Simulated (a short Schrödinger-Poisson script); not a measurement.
**Gated Al0.25Ga0.75N/GaN polarisation-induced gas**

Stack: gated Al0.25Ga0.75N/GaN polarisation-induced gas, at 77 K.

| layer | material | thickness (nm) | Na (cm⁻³) |
|---|---|---|---|
| 1 | Al0.25Ga0.75N | 15 | - |
| 2 | GaN | 6000 | 3e14 |

Constants are typed, rounded textbook-type inputs, not results; the design itself was drawn at random and stands for no fabricated device. Al0.25Ga0.75N: permittivity 9.35, conduction-band edge (eV) 0.336, gap (eV) 3.91, electron mass (mₑ) 0.23, Nv at 300 K (cm⁻³) 4.6e19. GaN: permittivity 9.5, conduction-band edge (eV) 0, gap (eV) 3.43, Nv at 300 K (cm⁻³) 4.6e19.

Channel valleys (confinement mass, in-plane density-of-states mass, number): Γ 0.2, 0.2, 1. At the gate the conduction-band edge of layer 1 lies 1.17 eV − eVg above the Fermi level of the channel; the field vanishes at the back. Sheet of polarisation charge: +1.2e13 e/cm² at 15 nm from the gate. The barrier under the gate holds no holes. Gaps are held at their typed values at every temperature. Mesh 0.08 nm at interfaces.

From a short Schrödinger-Poisson script (our own, NumPy): 1D Poisson equation in equilibrium, electrons quantum, Hartree plus LDA exchange-correlation (BenDaniel-Duke, 40 states a valley, the channel's in-plane mass for all, wave functions free to enter the barrier), parabolic valleys, classical holes, full ionisation, no traps, pinning or gate leakage.

```csv
Vg (V),electrons (cm⁻²),in the channel layer,C (μF/cm²),Γ E0 (meV),Γ E1 (meV)
0.5,9.80e12,8.82e12,0.527,-110.4,-3.7
0.3,9.14e12,8.32e12,0.525,-103.6,-1.9
0.1,8.49e12,7.79e12,0.522,-96.8,-0.2
-0.1,7.84e12,7.26e12,0.520,-89.9,1.6
-0.3,7.19e12,6.71e12,0.518,-82.9,3.5
-0.5,6.54e12,6.16e12,0.516,-75.8,5.5
-0.7,5.90e12,5.59e12,0.514,-68.7,7.5
-0.9,5.26e12,5.02e12,0.511,-61.5,9.7
-1.1,4.63e12,4.44e12,0.509,-54.3,12.0
-1.3,3.99e12,3.86e12,0.506,-47.0,14.5
-1.5,3.36e12,3.27e12,0.503,-39.7,16.9
-1.7,2.74e12,2.67e12,0.499,-32.3,19.3
-1.9,2.12e12,2.08e12,0.495,-24.9,21.4
-2.1,1.50e12,1.48e12,0.488,-17.3,23.1
-2.3,9.01e11,8.94e11,0.477,-9.1,24.6
-2.5,3.21e11,3.20e11,0.446,1.9,27.1
```

Gate voltages with under 1e6 electrons/cm² are left out.

Subbands count from the Fermi level.
